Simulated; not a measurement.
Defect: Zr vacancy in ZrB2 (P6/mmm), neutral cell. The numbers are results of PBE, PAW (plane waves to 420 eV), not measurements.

Cell of 81 host sites held at the relaxed PBE lattice; a 2×2×2 k-point mesh shifted by half a step along c; Fermi-Dirac width 0.10 eV, spin-restricted; finite-size errors left in. Static, classical nuclei. Forms of the defect that were not tried may lie lower.

Barriers: single points on a 3×3×3 k-point mesh shifted by half a step along c at the bands' geometries (they differ from the bands' own by up to 0.14 eV, and are uncertain by about as much).

Relaxed starting cell (atoms counted from 1):

```yaml
crystal:
  lattice:
    - [9.51423, 0.00000, 0.00000]
    - [-4.75711, 8.23956, 0.00000]
    - [0.00000, 0.00000, 10.62479]
  atoms:
    - { symbol: Zr, position: [0.99937, 0.99978, 0.33471] }
    - { symbol: Zr, position: [0.99937, 0.99978, 0.66529] }
    - { symbol: Zr, position: [0.99936, 0.32887, 0.00000] }
    - { symbol: Zr, position: [0.99937, 0.33289, 0.33308] }
    - { symbol: Zr, position: [0.99937, 0.33290, 0.66691] }
    - { symbol: Zr, position: [0.99937, 0.67069, 0.00001] }
    - { symbol: Zr, position: [0.99936, 0.66666, 0.33308] }
    - { symbol: Zr, position: [0.99937, 0.66666, 0.66692] }
    - { symbol: Zr, position: [0.32846, 0.99978, 0.00000] }
    - { symbol: Zr, position: [0.33249, 0.99978, 0.33308] }
    - { symbol: Zr, position: [0.33249, 0.99978, 0.66692] }
    - { symbol: Zr, position: [0.32845, 0.32887, 0.00000] }
    - { symbol: Zr, position: [0.33249, 0.33290, 0.33308] }
    - { symbol: Zr, position: [0.33248, 0.33289, 0.66692] }
    - { symbol: Zr, position: [0.33270, 0.66645, 0.00000] }
    - { symbol: Zr, position: [0.33270, 0.66644, 0.33313] }
    - { symbol: Zr, position: [0.33270, 0.66645, 0.66687] }
    - { symbol: Zr, position: [0.67027, 0.99978, 0.00000] }
    - { symbol: Zr, position: [0.66625, 0.99978, 0.33308] }
    - { symbol: Zr, position: [0.66626, 0.99978, 0.66692] }
    - { symbol: Zr, position: [0.66603, 0.33311, 0.00000] }
    - { symbol: Zr, position: [0.66603, 0.33311, 0.33313] }
    - { symbol: Zr, position: [0.66603, 0.33311, 0.66687] }
    - { symbol: Zr, position: [0.67028, 0.67069, 0.00000] }
    - { symbol: Zr, position: [0.66625, 0.66666, 0.33308] }
    - { symbol: Zr, position: [0.66625, 0.66666, 0.66692] }
    - { symbol: B, position: [0.10926, 0.21956, 0.16650] }
    - { symbol: B, position: [0.11061, 0.22226, 0.50000] }
    - { symbol: B, position: [0.10925, 0.21956, 0.83349] }
    - { symbol: B, position: [0.11021, 0.55520, 0.16612] }
    - { symbol: B, position: [0.11061, 0.55540, 0.50000] }
    - { symbol: B, position: [0.11021, 0.55520, 0.83388] }
    - { symbol: B, position: [0.10926, 0.88989, 0.16650] }
    - { symbol: B, position: [0.11061, 0.88854, 0.50000] }
    - { symbol: B, position: [0.10926, 0.88989, 0.83349] }
    - { symbol: B, position: [0.44276, 0.22147, 0.16686] }
    - { symbol: B, position: [0.44386, 0.22202, 0.50000] }
    - { symbol: B, position: [0.44276, 0.22147, 0.83315] }
    - { symbol: B, position: [0.44395, 0.55520, 0.16612] }
    - { symbol: B, position: [0.44374, 0.55540, 0.50000] }
    - { symbol: B, position: [0.44394, 0.55520, 0.83388] }
    - { symbol: B, position: [0.44394, 0.88893, 0.16612] }
    - { symbol: B, position: [0.44375, 0.88854, 0.50000] }
    - { symbol: B, position: [0.44395, 0.88893, 0.83387] }
    - { symbol: B, position: [0.77767, 0.22147, 0.16685] }
    - { symbol: B, position: [0.77712, 0.22202, 0.50000] }
    - { symbol: B, position: [0.77768, 0.22147, 0.83314] }
    - { symbol: B, position: [0.77768, 0.55639, 0.16685] }
    - { symbol: B, position: [0.77712, 0.55529, 0.50000] }
    - { symbol: B, position: [0.77767, 0.55639, 0.83314] }
    - { symbol: B, position: [0.77959, 0.88989, 0.16650] }
    - { symbol: B, position: [0.77688, 0.88854, 0.49999] }
    - { symbol: B, position: [0.77959, 0.88989, 0.83349] }
    - { symbol: B, position: [0.21914, 0.10967, 0.16650] }
    - { symbol: B, position: [0.22185, 0.11102, 0.50000] }
    - { symbol: B, position: [0.21915, 0.10966, 0.83349] }
    - { symbol: B, position: [0.22106, 0.44317, 0.16685] }
    - { symbol: B, position: [0.22161, 0.44426, 0.50000] }
    - { symbol: B, position: [0.22106, 0.44317, 0.83314] }
    - { symbol: B, position: [0.22106, 0.77808, 0.16685] }
    - { symbol: B, position: [0.22161, 0.77754, 0.50000] }
    - { symbol: B, position: [0.22106, 0.77809, 0.83315] }
    - { symbol: B, position: [0.55479, 0.11063, 0.16612] }
    - { symbol: B, position: [0.55499, 0.11103, 0.50000] }
    - { symbol: B, position: [0.55479, 0.11062, 0.83387] }
    - { symbol: B, position: [0.55479, 0.44435, 0.16612] }
    - { symbol: B, position: [0.55499, 0.44415, 0.50000] }
    - { symbol: B, position: [0.55479, 0.44435, 0.83387] }
    - { symbol: B, position: [0.55598, 0.77808, 0.16685] }
    - { symbol: B, position: [0.55488, 0.77753, 0.50000] }
    - { symbol: B, position: [0.55598, 0.77808, 0.83315] }
    - { symbol: B, position: [0.88948, 0.10966, 0.16650] }
    - { symbol: B, position: [0.88812, 0.11102, 0.50001] }
    - { symbol: B, position: [0.88949, 0.10967, 0.83349] }
    - { symbol: B, position: [0.88852, 0.44436, 0.16612] }
    - { symbol: B, position: [0.88812, 0.44416, 0.50000] }
    - { symbol: B, position: [0.88852, 0.44436, 0.83388] }
    - { symbol: B, position: [0.88948, 0.78001, 0.16650] }
    - { symbol: B, position: [0.88812, 0.77730, 0.50000] }
    - { symbol: B, position: [0.88947, 0.77999, 0.83349] }
```

End state 1 differs by these moves (Å; atoms that move under 0.08 Å are left out):

```tsv
atom	element	Δx	Δy	Δz
3	Zr	1.54	-2.68	0.00
```

Question: What forward and backward barriers to end state 1 does PBE, PAW give?

Answer: forward 5.98 eV, backward 5.98 eV; at the saddle point atom 3 has neighbours 4 B at 2.26; 2 Zr at 2.82 Å. The saddle point's order was not checked, and it lies on a symmetry element of the cell, where a band can be held.

End state 2 differs by these moves (Å; atoms that move under 0.08 Å are left out):

```tsv
atom	element	Δx	Δy	Δz
1	Zr	0.00	0.00	-3.57
```

Question: Estimate the forward and backward barriers to end state 2 that PBE, PAW returns for this input.

Answer: forward 8.17 eV, backward 8.17 eV; at the saddle point atom 1 has neighbours 6 B at 2.15 Å. The saddle point's order was not checked, and it lies on a symmetry element of the cell, where a band can be held.
